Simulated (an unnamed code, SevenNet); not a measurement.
How the volume per atom of GeS2 (I-42d, No. 122, 6 atoms in the cell; start mp-7582) moves with the method

No measured value is used here.

| level (code) | value (Å³/atom) |
|---|---|
| SevenNet-0 | 25.07 |
| LDA (unnamed code) | (withheld) |
| PBE (unnamed code) | 25.52 |
| PBEsol (unnamed code) | 23.48 |
| PBE-D3(BJ) (unnamed code) | (withheld) |
| PBE-D4 (unnamed code) | (withheld) |
| r²SCAN (unnamed code) | 24.25 |
| r²SCAN-D4 (unnamed code) | 23.49 |
| r²SCAN+rVV10 (unnamed code) | 23.31 |

### Question
Complete the blanks.

### Answer

- LDA (unnamed code), value (Å³/atom): 22.01
- PBE-D3(BJ) (unnamed code), value (Å³/atom): 23.03
- PBE-D4 (unnamed code), value (Å³/atom): 22.89

SevenNet-0, LDA, PBE, PBEsol, PBE-D3(BJ), PBE-D4, r²SCAN, r²SCAN-D4, r²SCAN+rVV10: the relaxation could not lower the start's symmetry, so the cell can be a saddle point above a distorted one. The unnamed code's density-functional and Hartree–Fock values are scalar-relativistic unless marked +SOC, with PAW data made under PBE.

Machine-learned potentials (SevenNet-0) are trained on DFT data: a solid inside that data is no test of them.

A start named mp-… is a Materials Project structure, which need not be a measured phase.
